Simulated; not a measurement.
Starting structure for NH2 on the 1x1 (100) surface of monoclinic ZrO2 (cut with top plane 2 O), one in a 1x1 cell, started at the site 'hollow O-O-O'.

Host crystal: monoclinic ZrO2, with a band gap (PBE, scalar-relativistic without spin-orbit coupling).

```
CELL_PARAMETERS angstrom
      5.24177     0.00000     0.00000
      0.00000     5.37884     0.00000
      0.00000     0.00000    29.00000
ATOMIC_POSITIONS crystal
  O  0.19624 0.87249 0.33776
  O  0.30376 0.37249 0.33776
  Zr 0.07348 0.16444 0.37438
  Zr 0.42652 0.66444 0.37438
  O  0.74107 0.90195 0.40069
  O  0.75893 0.40195 0.40069
  O  0.24260 0.43749 0.42438
  O  0.25740 0.93749 0.42438
  Zr 0.55443 0.17422 0.45111
  Zr 0.94557 0.67422 0.45111
  O  0.66766 0.50149 0.48762
  O  0.83234 0.00149 0.48762
  O  0.16766 0.67438 0.51238
  O  0.33234 0.17438 0.51238
  Zr 0.05443 0.00165 0.54889
  Zr 0.44557 0.50165 0.54889
  O  0.74260 0.73839 0.57562
  O  0.75740 0.23839 0.57562
  O  0.24107 0.27393 0.59931
  O  0.25893 0.77393 0.59931
  Zr 0.57348 0.01144 0.62562
  Zr 0.92652 0.51144 0.62562
  O  0.69624 0.30339 0.66224
  O  0.80376 0.80339 0.66224
  N  0.19624 0.14452 0.67258
  H  0.35268 0.14452 0.69258
  H  0.03981 0.14452 0.69258
```

Computed with PBE (plane waves to 420 eV, PAW).

Slab: 27 atoms, 9.4 Å thick at the start under the adsorbate (thin: gaps and levels are the slab's own); k 4x4x1, smearing 0.01 eV, dipole-corrected; 12 atoms held, the rest relaxed; no symmetry held; spin-polarised, no spin-orbit, no U, no dispersion correction. Held atoms (counted from 1): 1, 2, 3, 4, 5, 6, 7, 8, 9, 10, 11, 12.

Question: Which atoms move most when this structure relaxes, how far, and what energy is gained?

Answer: the energy falls by 1.60 eV. The run ends with a moment of 1.0 μB a cell. At the end it is bonded to Zr. In PBE it is, or lies within 0.03 eV of, the lowest of the starts that converged. Moves over a fifth of the largest (Å, atoms counted from 1):

| atom | Δx | Δy | Δz |
|---|---|---|---|
| H26 | -0.12 | -0.48 | 0.89 |
| N25 | 0.44 | -0.70 | 0.50 |
| H27 | 0.24 | -0.90 | -0.14 |
| O23 | 0.29 | -0.13 | 0.09 |

Path of the relaxation:

```tsv
step	E − E_final (eV)	largest force component (eV/Å)
1	1.600	2.144
3	0.528	1.908
5	0.109	0.583
7	0.029	0.205
9	0.009	0.241
11	0.001	0.047
13	0.000	0.061
15	0.000	0.019
```
